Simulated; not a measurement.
Output of a run (abridged):

```
WARN dft: RAYON_NUM_THREADS=1 ignored (pool sized by the plan → 1); use --threads N
Pseudopotentials: kind: paw
Pseudopotential: Cl, paw, valence charge 7
Pseudopotential: Na, paw, valence charge 9
Crystal: 8 atoms, lattice volume = 330.707 Å³
Basis set: ecut = 420 eV, 6485 PW (Γ), exchange–correlation on 54×80×288 points (8 copies of the dense FFT grid, shifted against one another)
Bands: 40, of which v1, the nominal top of the filled ones, is band 32 counted from 1 (31 counted from 0)
Symmetry: 8 space group operations
k-points: 15 of 81
PAW frozen core: Cl, regenerated for the run's functional, and the local potential with it
PAW frozen core: Na, regenerated for the run's functional, and the local potential with it
Initial density: superposition of atomic densities (neutral atoms: chi_scale 0, normalization atom)
Initial wavefunctions: pseudopotential atomic-orbital guess
Eigensolver: davidson
Functional: x = revpbe(κ = 1.245, μ = 0.2195149727645171), c = pbe(β = 0.06672455060314922)
SCF iter   1: F=—  HF=-10297.764853 eV  |F-HF|=—  |Δ(HF+E_count)|=         —  Δρ=2.21e-2  dr2=3.92e0  ethr=3.10e-3  p=0.000 e·Å  D=5.54e-10 V/Å  ΔV_dip=-0.00 eV  dr2_dipole=8.16e-8  V_vac-E_F(+/−)=6.61/6.61 eV  ⟨swp⟩=11.5  Hψ=3068  notcnv=0
all-band conjugate gradients solve this SCF's bands
efield: sawtooth ramp at fractional position 0.9500 (placed from the atoms, in the widest stretch of the axis that holds none …
preconditioner: auto → Resta (q_TF=auto, 2.075 Å⁻¹)
SCF iter   2: F=—  HF=-10296.563397 eV  |F-HF|=—  |Δ(HF+E_count)|=    1.20e0  S|Δr|=    0.00e0  Δρ=8.35e-3  dr2=3.37e-1  ethr=3.10e-3  p=-0.000 e·Å  D=-1.14e-4 V/Å  ΔV_dip=0.00 eV  dr2_dipole=8.17e-8  V_vac-E_F(+/−)=4.63/4.63 eV  ⟨swp⟩=3.5  Hψ=1116  [...]
SCF iter   3: F=—  HF=-10296.574258 eV  |F-HF|=—  |Δ(HF+E_count)|=   1.09e-2  S|Δr|=    0.00e0  Δρ=3.60e-3  dr2=4.39e-2  ethr=5.27e-4  p=0.000 e·Å  D=3.58e-5 V/Å  ΔV_dip=-0.00 eV  dr2_dipole=9.11e-9  V_vac-E_F(+/−)=3.93/3.93 eV  ⟨swp⟩=4.4  Hψ=1039  [...]
SCF iter   4: F=—  HF=-10296.592020 eV  |F-HF|=—  |Δ(HF+E_count)|=   1.78e-2  S|Δr|=    0.00e0  Δρ=4.17e-4  dr2=4.57e-4  ethr=6.86e-5  p=-0.000 e·Å  D=-7.10e-5 V/Å  ΔV_dip=0.00 eV  dr2_dipole=3.91e-8  V_vac-E_F(+/−)=3.70/3.70 eV  ⟨swp⟩=2.5  Hψ=941  [...]
SCF iter   5: F=—  HF=-10296.592420 eV  |F-HF|=—  |Δ(HF+E_count)|=   4.00e-4  S|Δr|=    0.00e0  Δρ=1.06e-4  dr2=5.46e-5  ethr=7.14e-7  p=0.000 e·Å  D=3.62e-5 V/Å  ΔV_dip=-0.00 eV  dr2_dipole=1.19e-8  V_vac-E_F(+/−)=3.70/3.70 eV  ⟨swp⟩=2.7  Hψ=1051  [...]
SCF iter   6: F=—  HF=-10296.592503 eV  |F-HF|=—  |Δ(HF+E_count)|=   8.33e-5  S|Δr|=    0.00e0  Δρ=2.75e-5  dr2=3.82e-6  ethr=8.53e-8  p=-0.000 e·Å  D=-1.08e-5 V/Å  ΔV_dip=0.00 eV  dr2_dipole=9.09e-10  V_vac-E_F(+/−)=3.71/3.71 eV  ⟨swp⟩=2.0  Hψ=1006 [...]
SCF iter   7: F=—  HF=-10296.592506 eV  |F-HF|=—  |Δ(HF+E_count)|=   2.89e-6  S|Δr|=    0.00e0  Δρ=9.90e-6  dr2=6.64e-7  ethr=5.97e-9  p=0.000 e·Å  D=7.93e-6 V/Å  ΔV_dip=-0.00 eV  dr2_dipole=4.92e-10  V_vac-E_F(+/−)=3.70/3.70 eV  ⟨swp⟩=2.1  Hψ=804  [...]
SCF iter   8: F=-10296.592506 eV  HF=-10296.592506 eV  |F-HF|=2.06e-9  |Δ(HF+E_count)|=   3.95e-8  S|Δr|=    0.00e0  Δρ=2.09e-6  dr2=1.89e-8  ethr=1.56e-10  p=-0.000 e·Å  D=-1.78e-7 V/Å  ΔV_dip=0.00 eV  dr2_dipole=3.72e-13  V_vac-E_F(+/−)=3.70/3.70 [...]
WARN: efield: at this solve's end the planar-averaged density reaches 1.31e-5 e/Å³ inside the ramp window [0.9009, 0.0991] (bound 1e-5 e/Å³) …
SCF 1 converged in 8 iterations: F = -10296.592506 eV  dr2 = 1.89e-8
SCF converged after 8 iterations
Stability not checked (fill_not_monotonic)
Free energy (F): -10296.592506 eV
Harris-Foulkes:  -10296.592506 eV  (|F-HF|=2.06e-9)
Internal energy: -10296.592506 eV  (E = F + TS)
E sigma→0 (E₀):  -10296.592506 eV
Fermi energy:    0.331281 eV
Step filling:    the computed levels leave a gap of 4.9767 eV = 49.8 smearing widths
Dipole field:    D = 0.000000 V/Å  (p = 0.000001 e·Å, saw-weighted, corrected)
Work function:   Φ+ = 3.7048 eV   Φ− = 3.7049 eV
Levels:          The Fermi level and band energies are counted from a zero that moves with the ramp; work functions are not
Vacuum region:   at the solve's end the planar-averaged density reaches 1.31e-5 e/Å³ inside the ramp window [0.9009, 0.0991] (bound 1e-5 e/Å³)
--- Per-component energies (eV) ---
  E_band       = -1154.370697
  E_kinetic    = 1068.730021
  E_local      = -23544.898218  (includes V_loc(G=0)·N_el)
  E_nonlocal   = 1236.046192
  E_hartree    = 10575.436235
  E_xc         = -584.567761
  E_vxc        = -662.271033  (∫ρ·V_xc dr)
  E_paw        = -3825.906914  (= ΣΔE_a)
  E_vpaw       = -402.864482  (= ΣTr[D̂ρ^β])
  E_aug_tail   = 0.000617  (compensation charges beyond the density's cutoff)
  E_efield     = 0.000000  (sawtooth field / dipole correction)
  E_vefield    = -0.000000  (∫n·V_field dr)
  E_ewald      = 4778.764069
  E_core_change = -0.196747  (= ΣΔE_core)
  E_smearing   = 0.000000  (= −TS)
  E_closure    = -0.000000  (closes the sum)
  Σ components = -10296.592506   (vs F -10296.592506, Δ=0.00e0)
--- Forces (eV/Å), atoms counted from 1 ---
  atom   1  Cl     0.00000000     0.00000000    -0.31627500
  atom   2  Cl     0.00000000     0.00000000    -0.01057084
  atom   3  Cl     0.00000000    -0.00000000     0.01043251
  atom   4  Cl     0.00000000     0.00000000     0.31641205
  atom   5  Na     0.00000000    -0.00000000    -0.01138748
  atom   6  Na     0.00000000     0.00000000     0.06652174
  atom   7  Na    -0.00000000     0.00000000    -0.06642307
  atom   8  Na    -0.00000000     0.00000000     0.01128876
  max |Σ_I F_I| component: 1.34e-6 eV/Å
--- Band table (eV; the first three rows and the last of 15) ---
  k-point 0: bands = ["-51.6435", "-51.6435", "-51.2155", "-51.2150", "-23.4601", "-23.4600", "-23.4156", "-23.4156", "-23.4156", "-23.4156", "-23.0108", "-23.0070", "-23.0070", "-23.0030", "-23.0030", "-23.0014", "-14.7508", "-14.6206", "-14.4924", [...]
  k-point 1: bands = ["-51.6435", "-51.6434", "-51.2155", "-51.2150", "-23.4600", "-23.4599", "-23.4171", "-23.4171", "-23.4154", "-23.4154", "-23.0111", "-23.0090", "-23.0067", "-23.0040", "-23.0030", "-23.0010", "-14.7295", "-14.6043", "-14.4821", [...]
  k-point 2: bands = ["-51.6434", "-51.6434", "-51.2154", "-51.2150", "-23.4597", "-23.4597", "-23.4209", "-23.4209", "-23.4150", "-23.4149", "-23.0135", "-23.0132", "-23.0059", "-23.0053", "-23.0028", "-23.0008", "-14.6718", "-14.5619", "-14.4569", [...]
  k-point 14: bands = ["-51.6431", "-51.6431", "-51.2149", "-51.2148", "-23.4585", "-23.4585", "-23.4238", "-23.4237", "-23.4236", "-23.4235", "-23.0164", "-23.0161", "-23.0110", "-23.0104", "-23.0045", "-23.0041", "-14.4464", "-14.4398", [...]
```

The structure:

```xyz
8
Lattice="4.0281 0.0000 0.0000 -4.0281 4.0281 0.0000 0.0000 0.0000 20.3822" Properties=species:S:1:pos:R:3 pbc="T T T"
Cl     0.0000     0.0000     6.0000
Cl    -2.0140     2.0140     8.7941
Cl     0.0000     0.0000    11.5882
Cl    -2.0140     2.0140    14.3822
Na     0.0000     0.0000     8.7941
Na    -2.0140     2.0140     6.0000
Na     0.0000     0.0000    14.3822
Na    -2.0140     2.0140    11.5882
```

Q: Write an input that gives this output.

A: Other spellings and defaults could give the same log, and not every line can be read from it. The input that was run (DFT, revPBE, plane waves, PAW files made with PBE):

Input:
```yaml
# NaCl
crystal:
  lattice:
    - [4.028062, 0.000000, 0.000000]
    - [-4.028062, 4.028062, 0.000000]
    - [0.000000, 0.000000, 20.382200]
  atoms:
    - { symbol: Cl, position: [0.000000, 0.000000, 0.294375] }
    - { symbol: Cl, position: [0.000000, 0.500000, 0.431460] }
    - { symbol: Cl, position: [0.000000, 0.000000, 0.568545] }
    - { symbol: Cl, position: [0.000000, 0.500000, 0.705625] }
    - { symbol: Na, position: [0.000000, 0.000000, 0.431460] }
    - { symbol: Na, position: [0.000000, 0.500000, 0.294375] }
    - { symbol: Na, position: [0.000000, 0.000000, 0.705625] }
    - { symbol: Na, position: [0.000000, 0.500000, 0.568545] }
basis:
  ecutwfc: 420.0
kpoints:
  mp_grid:
    grid: [9, 9, 1]
hamiltonian:
  xc: revpbe
  pseudopotentials:
    paw: { folder: ./paw }
    kind: paw
efield:
  axis: 3
  dipole_correction: true
scf:
  occupations:
    method: cold
    width: 0.1
output:
  forces: true
  eigenvalues: true
```

The starting cell comes from a database of computed structures (which also holds hypothetical and non-ambient phases and stackings), without a prior relaxation at this level. The slab is cut from that crystal, and its faces are unrelaxed. Its lattice was rescaled in the plane by a random factor within 2.5 % of one. Spin polarisation is off, though cut faces can carry moments; a gap of a slab can lie between surface states.

The program is an electronic-structure code.
